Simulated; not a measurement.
Start from SrO in the rock salt structure (space group Fm-3m, No. 225; a = 5.195 Å).

All numbers come from an electronic-structure code, PBE, PAW, cutoff 420 eV, no SOC.

Base values:

The smallest direct gap is 3.42 eV and the width of the top valence band is 1.05 eV. The volume per atom is 17.53 Å³.

Now apply this change: cell and atoms relaxed at a pressure of 10 GPa.

Question: Estimate the effect on the smallest direct gap, mean deformation potential ΔEg/Δln V of the fundamental (indirect, Γ to X) gap, width of the top valence band and volume per atom.

Answer: The smallest direct gap falls by 0.125 eV, from 3.42 eV to 3.30 eV; the mean deformation potential ΔEg/Δln V of the indirect gap, which goes from 3.33 eV to 3.27 eV, comes out as +0.6 eV; the width of the top valence band goes up by 0.185 eV (1.05 eV → 1.24 eV); the volume per atom decreases by 1.60 Å³ to 15.93 Å³.

For one case the stability test of the SCF state gave doubtful readings. Load acts through the strain it causes; cell and atoms are relaxed under it. Whether these cells are dynamically stable was not tested. Competing high-pressure phases were not computed.
